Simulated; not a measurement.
Take MgS in the rock salt structure (space group Fm-3m, No. 225; a = 5.203 Å) as the base.

Structures relaxed with Kohn–Sham DFT with the r2SCAN functional, run with PAW and 500 eV plane waves, without spin-orbit coupling.

Base:

Simulated powder pattern, Cu Kα, λ = 1.54184 Å (kinematic, ideal powder, no thermal factors, no anomalous dispersion; the 8 strongest lines at most, above 2 %, up to 2θ = 90°):

```
2θ (°)  I/Imax (%)    hkl
------  ----------  -----
29.74          3.7  (111)
34.47          100  (200)
49.55           66  (220)
61.76           22  (222)
72.69          9.8  (400)
83.00           27  (420)
```

Perturbation: Se replaces 75.0 % of the S, ordered in a cell of 8 atoms (starting symmetry Cmmm) and fully relaxed.

Starting cell:

```xyz
8
Lattice="0.0000 -2.7036 -2.7036 -5.4073 2.7036 -2.7036 5.4073 2.7036 -2.7036" Properties=species:S:1:pos:R:3 pbc="T T T"
Se     0.0000     0.0000     0.0000
Se    -2.7036     2.7036    -5.4073
Se    -2.7036     0.0000    -2.7036
S      0.0000     2.7036    -2.7036
Mg    -2.7036     2.7036    -2.7036
Mg     0.0000     2.7036    -5.4073
Mg     0.0000     0.0000    -2.7036
Mg     2.7036     2.7036    -2.7036
```

Q: Predict the new powder pattern.

A: 
Simulated powder pattern, Cu Kα, λ = 1.54184 Å (kinematic, ideal powder, no thermal factors, no anomalous dispersion; the 8 strongest lines at most, above 2 %, up to 2θ = 90°):

```
2θ (°)  I/Imax (%)    hkl
------  ----------  -----
28.60           40  (220)
33.14          100  (201)
47.57           70  (002)
56.45           17  (421)
59.20           24  (042)
79.23           20  (203)
79.25         10.0  (281)
88.62           23  (243)
```

The indices refer to each structure's own conventional cell; one index is shown for lines that coincide. The space group is now Cmmm (No. 65).

These are small ordered cells, not random alloys; other orderings at the same x differ. Whether these cells are dynamically stable was not tested.
